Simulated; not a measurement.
```xyz
16
Lattice="4.3897 0.0000 0.0000 -2.1949 3.8016 0.0000 0.0000 0.0000 28.7445" Properties=species:S:1:pos:R:3 pbc="T T T"
Ga     0.0000     0.0000     0.0053
Sb     0.0000     0.0000     2.7085
Ga     0.0000     5.0688     3.6101
Sb     0.0000     5.0688     6.2968
Ga     0.0000     2.5344     7.1950
Sb     0.0000     2.5344     9.8846
Ga     0.0000     0.0000    10.7833
Sb     0.0000     0.0000    13.4731
Ga     0.0000     5.0688    14.3718
Sb     0.0000     5.0688    17.0617
Ga     0.0000     2.5344    17.9605
Sb     0.0000     2.5344    20.6503
Ga     0.0000     0.0000    21.5488
Sb     0.0000     0.0000    24.2366
Ga     0.0000     5.0688    25.1392
Sb     0.0000     5.0688    27.8441
```

Calculation: PBE (plane waves to 420 eV, PAW). Scalar-relativistic, without spin–orbit coupling; with elements this heavy it can move edges by tenths of an eV. Its k-point mesh 12×12×2, Fermi–Dirac width 0.01 eV.

### Question
Which polytype is this, and how does it compare with the cubic form?

### Answer
GaSb 8H (hcccccch), stacking ACBACBAC, hexagonality 25 %, space group P3m1 (a stacking that need not occur in nature); +3.2 meV/atom against 3C, layer spacing over a = 0.8185 (ideal 0.8165).
